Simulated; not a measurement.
Base system: MgTe in the wurtzite structure (space group P6_3mc, No. 186; a = 4.608 Å, c = 7.501 Å).

All numbers come from plane-wave PAW DFT at the PBE level (unnamed code 420 eV), scalar-relativistic without spin-orbit coupling.

One change was made to it. Results:

```json
[
 {"quantity": "shortest interatomic distance", "base": "2.818 Å", "after": "2.560 Å"},
 {"quantity": "density", "base": "3.66 g/cm³", "after": "5.37 g/cm³"}
]
```

Q: What was done to the base?
A) pressure 22.5 GPa
B) pressure 9 GPa
C) pressure 4.5 GPa

A: A, pressure 22.5 GPa. For comparison, the shortest interatomic distance in the other runs: pressure 4.5 GPa gives 2.719 Å; pressure 9 GPa gives 2.651 Å.

From pressure 22.5 GPa on, the axis ratios lie over 15 % from the base's, so the cell there is far from its starting form. Load acts through the strain it causes; cell and atoms are relaxed under it. Stability against distortions was not tested. Tetrahedral semiconductors of this kind turn to denser phases somewhere between about 1 and 50 GPa; those were not computed, so compressed cells here can lie past the real transition. Along this pressure series the structure jumps between pressure 15 GPa and pressure 22.5 GPa; cells beyond that are another form of it.
